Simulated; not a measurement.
The parent structure is GaP in the zinc blende structure (space group F-43m, No. 216; a = 5.506 Å).

One thing is altered: a hydrostatic pressure of 4.5 GPa.

Levels (PAW): PBE (420 eV, scalar-relativistic without spin-orbit coupling); r2SCAN (500 eV, no spin-orbit coupling).

The geometry is relaxed with PBE.

```
Quantity                    Value
-----------------------  --------
PBE pressure             4.50 GPa
PBE band gap              1.55 eV
PBE smallest direct gap   2.01 eV
```

With r2SCAN at the same geometry, the pressure shrinks by 2.463 GPa to 2.03 GPa; the band gap rises by 0.253 eV, from 1.55 eV to 1.81 eV; the smallest direct gap increases by 0.55 eV to 2.56 eV.

Single points use the geometry relaxed with PBE. Their cutoffs differ, which shifts pressures a little. Load acts through the strain it causes; cell and atoms are relaxed under it. Stability against distortions was not tested. Tetrahedral semiconductors of this kind turn to denser phases somewhere between about 1 and 50 GPa; those were not computed, so compressed cells here can lie past the real transition. The real GaP has an indirect gap at ambient pressure; PBE orders its close-lying valleys differently.
